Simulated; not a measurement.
Take NiTe2 in the CdI2 type structure (space group P-3m1, No. 164; a = 3.849 Å, c = 5.282 Å; non-magnetic; layered, stacked along the Cartesian z axis) as the base.

Method: r2SCAN+rVV10 (PAW, no SOC).

Before the change:

* **In-plane lattice parameter a**: 384.9 pm

One thing is altered: a free-standing slab of 2 layers (6 atoms, 3 a layer) is cut normal to the stacking axis, with 15 Å of vacuum and the in-plane cell relaxed.

Q: How does this affect the excess energy per area of both faces?

A: The excess energy per area of both faces (slab less bulk energy over the cell's area: twice a surface energy) comes out as 0.6 J/m² (uncertain by up to 0.08 J/m²).

Q: What happens to the in-plane lattice parameter a?

A: The in-plane lattice parameter a shrinks by 5.3 pm, from 384.9 pm to 379.6 pm.

Slab and bulk use different k-meshes, which limits the precision of the excess energy. Whether these cells are dynamically stable was not tested. Seeded moments were not kept for the base. The final runs are not spin-polarised.
